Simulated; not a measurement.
Pd in the fcc (Cu type) structure under pressure at 300 K, from quasi-harmonic lattice dynamics, PBEsol density-functional theory (plane waves, PAW); phonon / k mesh 4×4×4 / 16×16×16. The structure is held at every pressure; whether it is the stable one there was not tested.

```csv
P (GPa),volume expansion coefficient (10⁻⁶/K),V (Å³/atom)
0,?,?
5,29.67,14.356
15,23.39,13.782
30,18.41,13.125
```

Fit a straight line to volume expansion coefficient (y) against P (x) over the rows shown, predict the withheld row, and say how far to trust it.

With u = x and v = y, the means are 16.67 and 23.82, Σ(u−ū)(v−v̄) = -139.7 and Σ(u−ū)² = 316.7, so the slope is -0.441 and the intercept 31.17. The largest residual of the fit is 1.2. At x = 0 it predicts 31.2; the computed value is 34.59, so the extrapolation misses by -3.4 (-9.9 %). The form of the fit is imposed, not derived, and one withheld row is a single test of it.

The PAW data sets were generated under PBE and serve the other functionals too.

The program is an electronic-structure code.
